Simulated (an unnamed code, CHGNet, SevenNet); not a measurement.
LaSi2 (I4₁/amd, No. 141): properties by level of theory

```csv
level (code),lattice parameter a (Å),c axis length (Å)
CHGNet 0.3.0,4.271,14.228
SevenNet-0,4.290,14.109
PBEsol (unnamed code),4.261,13.878
```

The unnamed code's density-functional and Hartree–Fock values are scalar-relativistic unless marked +SOC, with PAW data made under PBE.

Computed values are for the static lattice.

The unnamed code is an electronic-structure program.
